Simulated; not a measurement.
Take MoS₂ in the 3R-MoS2 type structure (space group R3m, No. 160; layered, stacked along the Cartesian z axis) as the base.

```cif
data_Mo3S6
_chemical_formula_sum 'Mo3 S6'
_space_group_name_H-M_alt 'R3m :H'
_space_group_IT_number 160
_space_group_name_Hall 'R 3 -2"'
_cell_length_a 3.11560
_cell_length_b 3.11560
_cell_length_c 17.35635
_cell_angle_alpha 90.000
_cell_angle_beta 90.000
_cell_angle_gamma 120.000
loop_
_atom_site_label
_atom_site_type_symbol
_atom_site_symmetry_multiplicity
_atom_site_Wyckoff_symbol
_atom_site_fract_x
_atom_site_fract_y
_atom_site_fract_z
_atom_site_occupancy
Mo1 Mo 3 a 0.00000 0.00000 0.99996 1
S1 S 3 a 0.00000 0.00000 0.24353 1
S2 S 3 a 0.00000 0.00000 0.42321 1
```
(The calculation used a cell of 3 atoms; values per cell refer to that cell.)

The values are results of PBEsol-D3(BJ) (PAW, without spin-orbit coupling), not measurements.

Before the change:

- In-plane lattice parameter a: 3.116 Å

Modification: a free-standing slab of 1 layer (3 atoms, 3 a layer) is cut normal to the stacking axis, with 15 Å of vacuum and the in-plane cell relaxed.

Q: What does the calculation give for the electron mass, excess energy per area of both faces, in-plane lattice parameter a, hole mass and gap character after the change?

A: The electron mass (in plane) amounts to 0.47 mₑ (at K); the excess energy per area of both faces (slab less bulk energy over the cell's area: twice a surface energy) is 0.85 J/m²; the in-plane lattice parameter a hardly moves (3.116 Å against 3.117 Å); the hole mass (in plane) comes out as 0.57 mₑ (at K); the gap character is direct at K.

Slab and bulk use different k-meshes, which limits the precision of the excess energy. Effective masses come from finite differences of ±0.01 Å⁻¹. No phonon test of stability was made. k-point labels follow each cell's own Brillouin zone.
